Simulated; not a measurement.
The (113) surface of silicon (in the relaxation 1 C–Si bonds formed; like top atoms buckled by 0.5 Å), 1 pair of surface atoms bonded, C on one of 4 atoms under the surface, Cl on every dangling bond (bottom of the slab: built like the top, H on every dangling bond, free)

All values below come from PBE (plane waves to 420 eV, PAW).

Slab: 44 atoms, 16.9 Å thick at the start with caps and adatoms; k 4x5x1, smearing 0.025 eV, dipole-corrected; 4 atoms held, the rest relaxed; no symmetry held; no spin, no spin-orbit, no U. In PBE it is, or lies within 0.01 eV a 1x1 cell of, the lowest of the 2 structures of its composition computed so far; subsurface sites and larger cells were not tried.

The gap of the slab on its k-mesh comes out as 0.86 eV and the highest filled level below the top vacuum level is 5.97 eV. The energy released by relaxation comes out as 3.53 eV and the cost is very roughly 29 core-minutes.
